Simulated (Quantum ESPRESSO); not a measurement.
**Refining one setting for MgN2O6 (Pa-3, 36 atoms in the cell)**

```cif
data_Mg4N8O24
_chemical_formula_sum 'Mg4 N8 O24'
_space_group_name_H-M_alt 'P 1'
_space_group_IT_number 1
_cell_length_a 7.53927
_cell_length_b 7.53927
_cell_length_c 7.53927
_cell_angle_alpha 90.000
_cell_angle_beta 90.000
_cell_angle_gamma 90.000
loop_
_space_group_symop_operation_xyz
  'x, y, z'
loop_
_atom_site_label
_atom_site_type_symbol
_atom_site_fract_x
_atom_site_fract_y
_atom_site_fract_z
_atom_site_occupancy
Mg1 Mg 0.50000 0.50000 0.50000 1
Mg2 Mg 0.00000 0.50000 0.00000 1
Mg3 Mg 0.00000 0.00000 0.50000 1
Mg4 Mg 0.50000 0.00000 0.00000 1
N1 N 0.67734 0.17734 0.32266 1
N2 N 0.32266 0.82266 0.67734 1
N3 N 0.82266 0.82266 0.82266 1
N4 N 0.17734 0.17734 0.17734 1
N5 N 0.17734 0.32266 0.67734 1
N6 N 0.82266 0.67734 0.32266 1
N7 N 0.32266 0.67734 0.17734 1
N8 N 0.67734 0.32266 0.82266 1
O1 O 0.56034 0.20462 0.82335 1
O2 O 0.43966 0.79538 0.17665 1
O3 O 0.93966 0.79538 0.32335 1
O4 O 0.06034 0.20462 0.67665 1
O5 O 0.06034 0.29538 0.17665 1
O6 O 0.93966 0.70462 0.82335 1
O7 O 0.43966 0.70462 0.67665 1
O8 O 0.56034 0.29538 0.32335 1
O9 O 0.82335 0.56034 0.20462 1
O10 O 0.17665 0.43966 0.79538 1
O11 O 0.32335 0.93966 0.79538 1
O12 O 0.67665 0.06034 0.20462 1
O13 O 0.17665 0.06034 0.29538 1
O14 O 0.82335 0.93966 0.70462 1
O15 O 0.67665 0.43966 0.70462 1
O16 O 0.32335 0.56034 0.29538 1
O17 O 0.20462 0.82335 0.56034 1
O18 O 0.79538 0.17665 0.43966 1
O19 O 0.79538 0.32335 0.93966 1
O20 O 0.20462 0.67665 0.06034 1
O21 O 0.29538 0.17665 0.06034 1
O22 O 0.70462 0.82335 0.93966 1
O23 O 0.70462 0.67665 0.43966 1
O24 O 0.29538 0.32335 0.56034 1
```

Method: PBEsol, GBRV 1.5 ultrasoft (PBESOL) pseudopotentials (plane waves; Quantum ESPRESSO).

The starting cell comes from a database of computed structures (which also holds hypothetical and non-ambient phases and stackings), without a prior relaxation at this level.

Held fixed: ecutwfc = 40 Ry; ecutrho = 200 Ry; occupations = fixed; potentials = {Mg: mg_pbesol_v1.4.uspp.F.UPF, N: n_pbesol_v1.2.uspp.F.UPF, O: o_pbesol_v1.2.uspp.F.UPF}; nbnd = 116; conv_thr = 1e-11 Ry.

ΔF is the free energy per atom less that of the last row (automatic 7 7 7 0 0 0).

The series runs over K_POINTS = automatic 1 1 1 0 0 0; automatic 2 2 2 0 0 0; automatic 3 3 3 0 0 0; automatic 5 5 5 0 0 0; automatic 6 6 6 0 0 0; automatic 7 7 7 0 0 0.

From which setting on does the gap on the mesh stay within 0.02 eV of the last one?

From K_POINTS = automatic 2 2 2 0 0 0 on; the one before it is off by 0.078 eV.

From which setting on does the pressure stay within 0.05 GPa of the last one?

From K_POINTS = automatic 2 2 2 0 0 0 on; the one before it is off by 0.072 GPa. The value it settles on is 0.31 GPa at this level of theory and with the other settings as held.

| K_POINTS | ΔF (meV/atom) | pressure (GPa) | largest force (eV/Å) | gap on the mesh (eV) | k-points | plane waves |
|---|---|---|---|---|---|---|
| automatic 1 1 1 0 0 0 | 0.37 | 0.24 | 0.098 | 3.922 | 1 | 12293 |
| automatic 2 2 2 0 0 0 | -0.04 | 0.31 | 0.086 | 3.845 | 4 | 12408 |
| automatic 3 3 3 0 0 0 | 0.00 | 0.31 | 0.085 | 3.850 | 4 | 12401 |
| automatic 5 5 5 0 0 0 | -0.01 | 0.31 | 0.085 | 3.847 | 11 | 12395 |
| automatic 6 6 6 0 0 0 | 0.00 | 0.31 | 0.085 | 3.842 | 24 | 12408 |
| automatic 7 7 7 0 0 0 | 0.00 | 0.31 | 0.085 | 3.844 | 24 | 12393 |

Gaps are taken between levels on the mesh.
